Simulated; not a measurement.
A self-consistent single point of a (111) slab of ZrN (cut from a parent of space group no. 225; 24 atoms in the cell) with the unnamed code.

Level of theory: LDA (PW92), PAW files made with PBE (plane waves; the unnamed code).

Input as run:

Unnamed-code input:
```yaml
crystal:
  lattice:
    - [6.424269, 0.000000, 0.000000]
    - [3.212135, 5.563581, 0.000000]
    - [0.000000, 0.000000, 9.622896]
  atoms:
    - { symbol: Zr, position: [0.916667, 0.916667, 0.155878] }
    - { symbol: Zr, position: [0.416667, 0.416667, 0.155878] }
    - { symbol: Zr, position: [0.916667, 0.416667, 0.155878] }
    - { symbol: Zr, position: [0.416667, 0.916667, 0.155878] }
    - { symbol: Zr, position: [0.583333, 0.583333, 0.431169] }
    - { symbol: Zr, position: [0.083333, 0.083333, 0.431169] }
    - { symbol: Zr, position: [0.583333, 0.083333, 0.431169] }
    - { symbol: Zr, position: [0.083333, 0.583333, 0.431169] }
    - { symbol: Zr, position: [0.250000, 0.250000, 0.706471] }
    - { symbol: Zr, position: [0.750000, 0.750000, 0.706471] }
    - { symbol: Zr, position: [0.250000, 0.750000, 0.706471] }
    - { symbol: Zr, position: [0.750000, 0.250000, 0.706471] }
    - { symbol: N, position: [0.750000, 0.750000, 0.293518] }
    - { symbol: N, position: [0.250000, 0.250000, 0.293518] }
    - { symbol: N, position: [0.750000, 0.250000, 0.293518] }
    - { symbol: N, position: [0.250000, 0.750000, 0.293518] }
    - { symbol: N, position: [0.416667, 0.416667, 0.568821] }
    - { symbol: N, position: [0.916667, 0.916667, 0.568821] }
    - { symbol: N, position: [0.416667, 0.916667, 0.568821] }
    - { symbol: N, position: [0.916667, 0.416667, 0.568821] }
    - { symbol: N, position: [0.083333, 0.083333, 0.844122] }
    - { symbol: N, position: [0.583333, 0.583333, 0.844122] }
    - { symbol: N, position: [0.083333, 0.583333, 0.844122] }
    - { symbol: N, position: [0.583333, 0.083333, 0.844122] }
basis:
  ecutwfc: 420.0
kpoints:
  mp_grid:
    grid: [3, 3, 1]
hamiltonian:
  xc: lda
  pseudopotentials:
    paw: { folder: ./paw }
    kind: paw
scf:
  occupations:
    method: fermi_dirac
    width: 0.1
output:
  forces: true
  eigenvalues: true
  stress: true
```

Log, with long lists cut:

```
SCF iter   1: F=—  HF=-53454.886238 eV  |F-HF|=—  |Δ(HF+E_count)|=         —  Δρ=9.77e-2  dr2=2.08e2  ethr=3.10e-3  ⟨swp⟩=6.7  Hψ=1619  notcnv=0
all-band conjugate gradients solve this SCF's bands
preconditioner: auto → Kerker (q_TF=auto, 2.501 Å⁻¹)
SCF iter   2: F=—  HF=-53449.882969 eV  |F-HF|=—  |Δ(HF+E_count)|=    5.00e0  Δρ=4.49e-2  dr2=4.42e1  ethr=3.10e-3  ⟨swp⟩=3.0  Hψ=526  notcnv=0
   [... lines left out ...]
SCF iter   9: F=—  HF=-53446.625015 eV  |F-HF|=—  |Δ(HF+E_count)|=   4.57e-4  Δρ=2.35e-4  dr2=1.13e-3  ethr=3.53e-6  ⟨swp⟩=2.0  Hψ=398  notcnv=0  defer=2
SCF iter  10: F=—  HF=-53446.624938 eV  |F-HF|=—  |Δ(HF+E_count)|=   7.69e-5  Δρ=3.48e-5  dr2=1.30e-5  ethr=5.53e-7  ⟨swp⟩=2.0  Hψ=426  notcnv=0  defer=2
SCF iter  11: F=—  HF=-53446.624865 eV  |F-HF|=—  |Δ(HF+E_count)|=   7.36e-5  Δρ=1.18e-5  dr2=1.03e-6  ethr=6.36e-9  ⟨swp⟩=2.3  Hψ=548  notcnv=0  defer=2
SCF iter  12: F=-53446.624865 eV  HF=-53446.624865 eV  |F-HF|=3.13e-8  |Δ(HF+E_count)|=   1.80e-7  Δρ=3.27e-6  dr2=4.50e-8  ethr=4.90e-11  ⟨swp⟩=15.0  Hψ=2068  notcnv=0
SCF 1 converged in 12 iterations: F = -53446.624865 eV  dr2 = 4.50e-8
Free energy (F): -53446.624865 eV
Internal energy: -53446.334983 eV  (E = F + TS)
E sigma→0 (E₀):  -53446.479924 eV
Entropy (-TS):   -0.289882 eV (-12.078 meV/atom)
Fermi energy:    13.389959 eV
--- Forces (eV/Å), atoms counted from 1 ---
  atom   1  Zr    -0.00000000     0.00000000    -0.71472258
  atom   2  Zr    -0.00000000     0.00000000    -0.71472258
  atom   3  Zr    -0.00000000     0.00000000    -0.71472258
  atom   4  Zr    -0.00000000     0.00000000    -0.71472258
  atom   5  Zr    -0.00000000     0.00000000    -1.17795130
  atom   6  Zr    -0.00000000     0.00000000    -1.17795130
  atom   7  Zr    -0.00000000     0.00000000    -1.17795130
  atom   8  Zr    -0.00000000     0.00000000    -1.17795130
   [... lines left out ...]
  atom  24  N     -0.00000000    -0.00000000    -3.06334832
--- Stress (GPa, compression-positive) ---
       -7.651514       0.000000      -0.000000
        0.000000      -7.651514      -0.000000
       -0.000000      -0.000000     -23.025600
  P = ⅓ Tr σ = -12.7762 GPa (-127.762 kbar)
  The stress holds the Pulay correction. Without it, at fixed plane waves, as pw.x and ABINIT print it: P = -13.0370 GPa
```

The run converged in 12 iterations. For comparison: a first run was changed to give this one (vacuum of 3 angstrom (first run: 10 Å)), and from it to this one the free energy drops by 206 meV/atom and the largest force goes from 6.236 to 5.510 eV/Å.

The starting cell comes from a database of computed structures (which also holds hypothetical and non-ambient phases and stackings), without a prior relaxation at this level. The slab is cut from that crystal, and its faces are unrelaxed. Its lattice was rescaled in the plane by a random factor within 2.5 % of one. Spin polarisation is off, though cut faces can carry moments; the slab shows no gap. The two faces of this cut differ, and no dipole correction was used. With only 3 Å of vacuum, the N face of one slab interacts strongly with the Zr face of its periodic image, so the energy and forces here aren't those of an isolated slab, and the drop in energy reflects that interaction. Forces in this geometry exceed 1 eV/Å.
